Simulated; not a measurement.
The reference is GaN in the zinc blende structure (space group F-43m, No. 216; a = 4.4979 Å). Axes: x, y, z lie along the cube axes.

The values are results of an electronic-structure code, r2SCAN, PAW, cutoff 500 eV, no SOC, not measurements.

Base values:

| Quantity | Result |
|---|---|
| Valley order (higher valleys not listed) | Γ 2.17 eV |
| Pressure | 0.00 GPa |

The change: compressive biaxial strain of 2.50 % in the plane normal to [001], as in epitaxy on a mismatched substrate; the out-of-plane cell vector and the atoms relax.

Question: What does the calculation give for the valley order and pressure after the change?

Answer: The valley order (the lowest conduction-band minima on the path, energy above the VBM, named in the base's zone) changes from Γ 2.17 eV to Γ 2.24 eV; X along [010] 3.59 eV (by symmetry the same along [100]; the unstrained crystal has X valleys too, which the base's list leaves out, so the strain does not create them); the pressure (mean of the normal stresses, compression positive) goes from zero to 4.99 GPa.

The levels and masses belong to the bands next to the band gap. Whether these cells are dynamically stable was not tested. This is not the structure that GaN has at room temperature and ambient pressure.
